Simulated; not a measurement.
The reference is SnO2 in the rutile structure (space group P4_2/mnm, No. 136; a = 4.7585 Å, c = 3.2001 Å). Axes: x, y, z lie along a, b, c of the conventional cell.

Level of theory: DFT with r2SCAN, PAW potentials and a 500 eV plane-wave cutoff, scalar-relativistic without spin-orbit coupling, earlier PAW set.

Base values:

* **Shortest interatomic distance**: 2.059 Å
* **Electron mass**: 0.196 mₑ along c, 0.230 mₑ across (at Γ)
* **Gap character**: direct at Γ

Perturbation: uniaxial stress, 5 GPa tension along x, with the cell and atoms free to relax against it.

Q: Predict the new shortest interatomic distance.

A: The shortest interatomic distance goes up by 0.0067 Å (2.059 Å → 2.065 Å). This is not one bond's stretch: the two Sn–O bonds per Sn that were shortest lengthen to 2.077 Å, and the other four, which hardly change, are now the shortest.

Q: How does this affect the electron mass?

A: The electron mass becomes 0.223 mₑ along x, 0.239 mₑ along y, 0.194 mₑ along z (at Γ) (base: 0.196 mₑ along c, 0.230 mₑ across (at Γ)). Along z it hardly changes.

Q: How does this affect the gap character?

A: The gap character stays direct at Γ.

Load acts through the strain it causes; cell and atoms are relaxed under it. Effective masses come from finite differences of ±0.01 Å⁻¹. Beyond what the load breaks, stability against distortions was not tested. The base started in Pnnm and relaxed to P4_2/mnm at this level. Labels are those of the standard path for the cell's own space group.
